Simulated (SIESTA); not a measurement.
Several settings converged on Li (Im-3m, 1 atom in the cell)

```
Li
1.0
   -1.75023     1.75023     1.75023
    1.75023    -1.75023     1.75023
    1.75023     1.75023    -1.75023
Li
1
Direct
  0.00000   0.00000   0.00000
```

Base method: GGA PBEsol, numerical atomic orbitals TZP, PseudoDojo PBEsol standard norm-conserving potentials (rewritten from UPF to PSML) in SIESTA.

Base settings: XC.functional = GGA; XC.authors = PBEsol; potentials = PseudoDojo PBEsol standard; PAO.BasisSize = TZP; PAO.EnergyShift = 0.01 Ry; MeshCutoff = 350 Ry; kgrid.MonkhorstPack = 13 13 13; OccupationFunction = MP; OccupationMPOrder = 0; ElectronicTemperature = 1160.45 K.

**The width of Fermi-Dirac smearing**

In this ladder: kgrid.MonkhorstPack = 21 21 21; OccupationFunction = FD; OccupationMPOrder = default.

Narrow widths need finer meshes than wide ones, so the last steps can hold mesh noise.

Only quantities that move along the ladder and can be compared are tabulated; pressure is left out, as it can hold mesh noise at narrow widths, and so is the force, which is zero by symmetry.

| ElectronicTemperature | free energy less the last step's (meV/atom) |
|---|---|
| 11604.5 K | -638.94 |
| 5802.26 K | -180.64 |
| 3481.36 K | -66.97 |
| 2320.9 K | -29.15 |
| 1160.45 K | -5.87 |
| 580.23 K | 0.00 |

Widest ElectronicTemperature that holds the free energy within 5 meV/atom: not settled: the last two steps still differ by 5.9 meV/atom, over half the tolerance, so the ladder does not show it.

**The width of Gaussian smearing**

In this ladder: kgrid.MonkhorstPack = 21 21 21.

Narrow widths need finer meshes than wide ones, so the last steps can hold mesh noise.

Only quantities that move along the ladder and can be compared are tabulated; pressure is left out, as it can hold mesh noise at narrow widths, and so is the force, which is zero by symmetry.

| ElectronicTemperature | free energy less the last step's (meV/atom) |
|---|---|
| 11604.5 K | -114.37 |
| 5802.26 K | -28.43 |
| 3481.36 K | -9.51 |
| 2320.9 K | -3.57 |
| 1160.45 K | 0.00 |

Widest ElectronicTemperature that holds the free energy within 5 meV/atom: not settled: the last two steps still differ by 3.6 meV/atom, over half the tolerance, so the ladder does not show it.

**The width of Methfessel-Paxton smearing**

In this ladder: kgrid.MonkhorstPack = 21 21 21; OccupationMPOrder = 1.

Narrow widths need finer meshes than wide ones, so the last steps can hold mesh noise.

Only quantities that move along the ladder and can be compared are tabulated; pressure is left out, as it can hold mesh noise at narrow widths, and so is the force, which is zero by symmetry.

```csv
ElectronicTemperature,free energy less the last step's (meV/atom)
11604.5 K,-3.93
5802.26 K,-0.02
3481.36 K,0.05
2320.9 K,0.03
1160.45 K,0.04
580.23 K,0.00
```

Widest ElectronicTemperature that holds the free energy within 1 meV/atom of the last step, with all finer ones: 5802.26 K; the step before is off by 3.9 meV/atom.

On the base run: the starting cell has typed, rounded lattice constants, without a prior relaxation at this level. Its lattice was rescaled by up to half a per cent. Values carry the incompleteness of an atom-centred basis.

Left out of this page: 6 runs of the series outside the window shown, repeating another row's setting, or not comparable.
